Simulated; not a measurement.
A bare Mo wire along [111], 37 atoms a period, relaxed period 2.694 Å, atoms relaxed at each strain.

```json
[
 {"strain": "-0.015", "energy (meV a period)": "+109.4", "axial force (nN)": "-8.94"},
 {"strain": "+0.015", "energy (meV a period)": "+105.7", "axial force (nN)": "+8.14"}
]
```

All values below come from PBE (plane waves to 420 eV, PAW). Mesh 1×1×22. No spin polarisation, so a magnetic state wasn't tested. Isolated but for its images some 11 Å away. An idealised model, cut from the bulk lattice. It keeps the symmetry and period of its start, so it need not be a minimum against all distortions. Values not marked SOC lack spin–orbit coupling. Buckling under compression is shut out by symmetry and the short period. Energies are free energies at a Fermi–Dirac width of 0.05 eV, from the unstrained cell.

Largest distance between nuclei across the axis 15.1 Å.

Work out the axial stiffness dF/dε in two ways, and what it means for a modulus.

From the forces: (+8.14 − (-8.94))/0.030 = 569 nN. From the energies: (E₊ + E₋)/(ε² c) = 0.2151 eV/(0.015² × 2.694 Å) = 354.9 eV/Å = 569 nN. The two agree to within 1 %. A modulus needs an area, which is a convention at this size: a disc as wide as the nuclei (15.1 Å) gives 318 GPa, one 2.5 Å wider 234 GPa.
